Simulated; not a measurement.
bcc Mo (1 1 0) on monoclinic HfO2 (0 1 0) (film strained to the substrate, started from cuts of the bulks and a machine-learned relaxation; slabs Hf10O22 and Mo20, which can lie off the formulas)

A periodic stack without vacuum, bcc Mo (1 1 0) on monoclinic HfO2 (0 1 0) (film strained to the substrate, started from cuts of the bulks and a machine-learned relaxation; slabs Hf10O22 and Mo20, which can lie off the formulas): substrate slab Hf10O22, film Mo20, surface cells [[0, 1], [-1, 0]] and [[-2, 0], [-3, -2]], film strained by -2.3 and -1.3 %, outermost planes O/O and Mo/Mo as cut, which need not be the usual terminations and can put a slab off its formula.

The start was prepared with a machine-learned potential, and the result is one local minimum, with the in-plane cell held and forces under 0.04 eV/Å; the film can end far from its bulk form.

Values marked by level come from PBE (plane waves to 420 eV, PAW); r2SCAN (plane waves to 500 eV, PAW). Geometries and values that name no level are of the first. Scalar-relativistic, without spin–orbit coupling; the runs are not spin-polarised; PBE gaps are too small against experiment. Its k-point mesh 5×5×1, Fermi–Dirac width 0.05 eV.

- interface area: 27.3 Å²
- period: 25.83 Å
- heights between the nearest atoms of the two slabs at the two interfaces: 1.86 and 1.86 Å
- Hf–Mo contacts across the interfaces within 1.22 times the sum of covalent radii: 14, mean 3.61 Å
- Mo–O contacts across the interfaces within 1.22 times the sum of covalent radii: 6, mean 2.01 Å
- hole barrier (PBE): 2.35 eV
- electron barrier (PBE): 1.69 eV
- hole barrier (r2SCAN on the PBE geometry): 2.62 eV
- electron barrier (r2SCAN on the PBE geometry): 1.92 eV

```xyz
52
Lattice="5.3529 -0.0005 -0.1315 0.8661 5.0884 0.1077 0.4700 -0.6001 25.8145" Properties=species:S:1:pos:R:3 pbc="T T T"
Hf     1.5708     1.8983     2.4582
Hf     4.1110     4.0589     2.0617
Hf     1.5798     4.0382     5.1586
Hf     4.3265     1.7357     4.5636
O      0.7103     0.7042     3.9444
O      5.2196     5.0727     5.7613
O      2.4948     5.3805     1.2336
O      3.3807     0.7554     3.0091
O      0.2357     2.9451     1.2165
O      5.4965     3.1982     3.5362
O      2.8558     3.2270     3.5966
O      2.9138     2.7416     1.0487
Hf     1.7205     1.6819     7.6932
Hf     4.3200     3.9582     7.2419
Hf     1.7141     3.9046    10.3716
Hf     4.4608     1.6020     9.7764
O      0.8207     0.5674     9.1737
O      4.4646    -0.1522    10.8837
O      2.5581     5.0474     6.6502
O      3.4823     0.5927     8.2851
O      5.7400     2.5890     6.1394
O      5.6534     3.0507     8.6643
O      2.9811     3.0433     8.8330
O      3.0594     2.5968     6.1022
Hf     1.9299     1.5813    12.8732
Hf     4.4699     3.7417    12.4770
O      1.7943    -0.2036    11.8179
O      3.5439     0.2588    13.7030
O      5.8970     2.4415    11.2673
O      5.8059     2.6957    13.7185
O      3.1278     2.8977    13.8866
O      3.1850     2.4131    11.3386
Mo     1.3146     0.0832    15.9867
Mo     4.0682     0.1014    15.6514
Mo     0.4859     2.6280    15.8532
Mo     3.1619     2.6491    15.8576
Mo     4.9757     1.3080    18.0516
Mo     2.3135     1.2962    18.0885
Mo     4.1180     3.8361    18.1180
Mo     1.4043     3.8433    18.1861
Mo     3.2566     2.5194    20.3747
Mo     5.9330     2.5192    20.3089
Mo     1.4887    -0.0292    20.3602
Mo     4.1584    -0.0204    20.2814
Mo     1.5376     3.7307    22.6977
Mo     4.1996     3.7426    22.6608
Mo     5.1090     1.1955    22.5632
Mo     2.3951     1.2028    22.6312
Mo     4.3324    -0.1324    24.6542
Mo     1.5795    -0.1512    24.9908
Mo     3.3513     2.3898    24.8923
Mo     6.0265     2.4112    24.8964
```
